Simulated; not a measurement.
## A computed series for SnO: response to strain

Base system: SnO (space group P4/nmm, No. 129; a = 3.7685 Å, c = 4.5571 Å; layered, stacked along the Cartesian z axis; relaxed with 0.1 eV smearing).

Strains are applied to the cell and any free atomic positions relax.

Computed with PBEsol-D3(BJ), PAW, 420 eV (spin-orbit coupling left out).

Candidates:
(a) isotropic strain −2.40 %
(b) isotropic strain −0.60 %
(c) isotropic strain −1.20 %

Notes on the quantities. energy relative to the base: free energy F.

**Question.** Order them by energy relative to the base, highest first, and estimate each energy in meV/atom.

**Answer.** (a) isotropic strain −2.40 % (+17 meV/atom), (c) isotropic strain −1.20 % (+4.0 meV/atom), (b) isotropic strain −0.60 % (+1.0 meV/atom)

Whether these cells are dynamically stable was not tested. All final runs are without spin polarisation. At this level the base cell is metallic, its bands overlapping by about 0.5 eV, whereas real SnO is a semiconductor.
